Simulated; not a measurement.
# CaO, response to strain

Take CaO in the rock salt structure (space group Fm-3m, No. 225; a = 4.767 Å) as the base. Axes: x, y, z lie along the cube axes.

Strains are applied to the cell and any free atomic positions relax; under biaxial strain the out-of-plane vector relaxes too.

Computed with DFT with PBEsol, PAW potentials and a 420 eV plane-wave cutoff, spin-orbit coupling left out.

Candidates:
(a) biaxial strain −2.50 %, plane normal [111], relaxed out of plane
(b) biaxial strain −0.42 %, plane normal [111], relaxed out of plane
(c) biaxial strain −1.25 %, plane normal [111], relaxed out of plane
(d) biaxial strain +0.83 %, plane normal [111], relaxed out of plane
(e) biaxial strain +1.67 %, plane normal [111], relaxed out of plane

Notes on the quantities. in-plane stress: mean in-plane stress (compression positive).

Problem. Order them by in-plane stress, lowest first.

Solution. (e) biaxial strain +1.67 %, plane normal [111], relaxed out of plane (-3.9 GPa), (d) biaxial strain +0.83 %, plane normal [111], relaxed out of plane (-2.0 GPa), (b) biaxial strain −0.42 %, plane normal [111], relaxed out of plane (+1.0 GPa), (c) biaxial strain −1.25 %, plane normal [111], relaxed out of plane (+3.2 GPa), (a) biaxial strain −2.50 %, plane normal [111], relaxed out of plane (+6.7 GPa)

No phonon test of stability was made.
